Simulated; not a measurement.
## Step by step: formation energy of the neutral Al_P + P_Al in AlP (zinc blende, F-43m)

This concerns the formation energy of the neutral Al_P + P_Al in AlP (zinc blende, F-43m). Reaction: 32 AlP (zinc blende) → cell A.

A: a supercell of 64 sites of AlP (zinc blende, F-43m) with Al on a P site (1 P at 2.34 Å and 3 Al at 2.48 Å); P on an Al site (3 P at 2.29 Å and 1 Al at 2.34 Å); the closest two of these centres are 2.3 Å apart; spin state with PBE: run without spin.

Method: PAW, neutral cells at 0 K with nuclei at rest, on structures from PBE. The program runs with its default PAW set. Other levels take these structures. The lattices are those relaxed with PBE, so at other levels the solids can be strained, which adds to the spread. Larger cells are relaxed from a start prepared with the learned potential CHGNet till forces fall under 0.03 eV/Å, which some starts already meet. A dispersion term (D3(BJ), or D4 for r2SCAN) was computed beside these levels and is taken off wherever the name lacks it. Mesh and cell size may move defect energies by 0.1 eV or more. Cell A has symmetry R3m within 0.02 Å and got no random move, so less symmetric positions, which may lie lower, weren't tried.

Total energies of the cells in eV, at zero smearing width. They compare only within one column; the weights balance every element.

```csv
cell,atoms,weight,PBE,PBEsol
A: AlP:Al_P + P_Al,64,+1,-41417.43000,-40498.72831
AlP (zinc blende),64,−1,-41422.18106,-40503.35670
```

PBE: (-41417.43000) − (-41422.18106) = 4.751 eV.

PBEsol: (-40498.72831) − (-40503.35670) = 4.628 eV.
